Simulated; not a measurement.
Band structure of the (100) slab of KZnF3 (cut from a parent of space group no. 221; 10 atoms in the cell).

```
KZnF3
1.0
    4.03083     0.00000     0.00000
    0.00000     4.03083     0.00000
    0.00000     0.00000    18.07110
K Zn F
2 2 6
Direct
  0.00000   0.00000   0.44401
  0.00000   0.00000   0.66798
  0.50000   0.50000   0.33202
  0.50000   0.50000   0.55599
  0.50000   0.50000   0.44401
  0.00000   0.50000   0.33202
  0.50000   0.00000   0.33202
  0.50000   0.50000   0.66798
  0.00000   0.50000   0.55599
  0.50000   0.00000   0.55599
```

Level of theory: PBE, PAW files (plane waves).

Settings: basis.ecutwfc = 420 eV; kpoints.mp_grid.grid = 4 4 1; hamiltonian.xc = pbe; hamiltonian.pseudopotentials = {kind: paw} (the program's default PAW files); scf.occupations.method = gaussian; scf.occupations.width = 0.2 eV; kpoints.band_path.path = [[0.5, 0.5, 0.0], [0.0, 0.0, 0.0], [0.0, 0.5, 0.0], [0.5, 0.5, 0.0]]; kpoints.band_path.npoints = 8.

The starting cell comes from a database of computed structures (which also holds hypothetical and non-ambient phases and stackings), without a prior relaxation at this level. The slab is cut from that crystal, and its faces are unrelaxed. Its lattice was rescaled in the plane by a random factor within 2.5 % of one. Spin polarisation is off, though cut faces can carry moments; a gap of a slab can lie between surface states. The two faces of this cut differ, and no dipole correction was used.

Problem. Predict the gap along the standard path and the places of the band edges.

Solution. The gap along the path is 2.91 eV, from M to Γ; the smallest direct gap on it is 4.35 eV.

Levels in eV from the top of the valence band on the path, bands 39 to 46:
```json
[
 {"point": "M", "39": "-1.49", "40": "-0.50", "41": "-0.47", "42": "0.00", "43": "6.32", "44": "7.83", "45": "7.83", "46": "8.11"},
 {"point": "Γ", "39": "-2.01", "40": "-1.55", "41": "-1.44", "42": "-1.44", "43": "2.91", "44": "4.10", "45": "5.13", "46": "5.99"},
 {"point": "X", "39": "-1.71", "40": "-1.57", "41": "-1.56", "42": "-0.36", "43": "5.06", "44": "6.32", "45": "6.51", "46": "7.24"}
]
```

Keys are those of the program.
